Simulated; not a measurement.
```
CELL_PARAMETERS angstrom
      4.39963     0.00000     0.00000
      0.00000     6.20110     0.00000
      0.00000     0.00000    38.74496
ATOMIC_POSITIONS crystal
  Sn 0.00000 0.99425 0.99993
  Sn 0.50000 0.27269 0.99656
  Sn 0.50000 0.47993 0.06215
  Sn 0.00000 0.75877 0.06322
  Sn 0.00000 0.98312 0.12739
  Sn 0.50000 0.26154 0.12691
  Sn 0.50000 0.48193 0.19155
  Sn 0.00000 0.76078 0.19181
  Sn 0.00000 0.98055 0.25643
  Sn 0.50000 0.25945 0.25602
  Sn 0.50000 0.48013 0.32062
  Sn 0.00000 0.75848 0.32091
  Sn 0.00000 0.98013 0.38544
  Sn 0.50000 0.25848 0.38516
  Sn 0.50000 0.48055 0.44964
  Sn 0.00000 0.75945 0.45004
  Sn 0.00000 0.98193 0.51452
  Sn 0.50000 0.26078 0.51425
  Sn 0.50000 0.48312 0.57868
  Sn 0.00000 0.76154 0.57915
  Sn 0.00000 0.97993 0.64391
  Sn 0.50000 0.25877 0.64284
  Sn 0.50000 0.49425 0.70614
  Sn 0.00000 0.77269 0.70950
  Ga 0.00000 0.00513 0.76739
  Sb 0.50000 0.25208 0.76913
  Ga 0.50000 0.51182 0.82493
  Sb 0.00000 0.75933 0.82460
  Ga 0.00000 0.01182 0.88113
  Sb 0.50000 0.25933 0.88146
  Ga 0.50000 0.50513 0.93867
  Sb 0.00000 0.75208 0.93693
```

Levels used, each named beside its values: PBE (plane waves to 420 eV, PAW); r2SCAN (plane waves to 500 eV, PAW). Geometries and values that name no level are of the first. No spin–orbit coupling; with elements this heavy it can move edges by tenths of an eV. Its k-point mesh 7×5×1, Fermi–Dirac width 0.01 eV.

**Question.** This cell holds two materials in layers. Name them, and give its gap.

**Answer.** A (110) superlattice of 12 layers of Sn and 4 of GaSb (both in the zinc blende type), in-plane lattice that of GaSb; the cell holds Sn24Ga4Sb4; the substrate's cell, relaxed on its own mesh, departs from cubic by 0.3 %.
```
Item                                                                                                 Value
---------------------------------------------------------------------  -----------------------------------
strain of bulk Sn held on this lattice, in plane and along the normal      -6.55 and -6.87 %, then +6.53 %
PBE gap of the superlattice over the mesh and listed points off it     closed, bands overlapping by 0.8 eV
r2SCAN gap of the superlattice over the mesh and listed points off it  closed, bands overlapping by 0.7 eV
```
